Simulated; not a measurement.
The reference is an 18-atom supercell of NbSi₂ (space group P6_222, No. 180; a = 4.767 Å, c = 6.576 Å) at its relaxed geometry.

Level of theory: PBEsol (PAW; 420 eV plane waves; scalar-relativistic without spin-orbit coupling).

For the base:

- Pressure = 0.0 GPa
- Mean distance from the defect site to its nearest host atoms = 256 pm

One thing is altered: a neutral Al on a Si site, atoms relaxed at fixed cell, starting from a slightly rattled geometry.

Tabulated Pauling electronegativity and covalent radius: Si 1.90, 1.11 Å; Al 1.61, 1.21 Å.

Q: What does the calculation give for the largest displacement of a host atom from its site in the perfect cell, pressure and mean distance from the defect site to its nearest host atoms after the change?

A: The largest displacement of a host atom from its site in the perfect cell comes out as 0.07 Å; the pressure goes from zero to 2.0 GPa; the mean distance from the defect site to its nearest host atoms is still 256 pm.

In so small a cell the defect repeats every few ångströms: this is an ordered compound, not a dilute defect. The final runs are not spin-polarised. The cell with Al, Nb6AlSi11, has an odd electron count. The defect cell is not spin-polarised.
